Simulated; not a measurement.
Ti on the Si site (Ti_Si) in 3C silicon carbide: one set of geometries, relaxed with PBE, evaluated (PAW, plane waves to 420 eV, 500 eV under r2SCAN) with PBE, r2SCAN.

Cell and caveats: 64-site cell; 2×2×2 shifted k-points; start: the Si site; no Hubbard U; not converged in cell size; flagged in the runs: a doubtful potential alignment.

| quantity | PBE | r2SCAN |
|---|---|---|
| host gap (eV) | 1.37 | 1.72 |
| ε(+1/0) above the VBM (eV) | not bound | not settled |
| neutral formation energy against silicon, hcp Ti (eV) | 1.14 | 0.90 |

PBE narrows the gap by 0.35 eV against r2SCAN, the highest level run.

"Not bound" means that the carrier spreads over host band states in this cell; a shallow level, bound over tens of ångströms, can't be resolved here.

The program is a first-principles code.
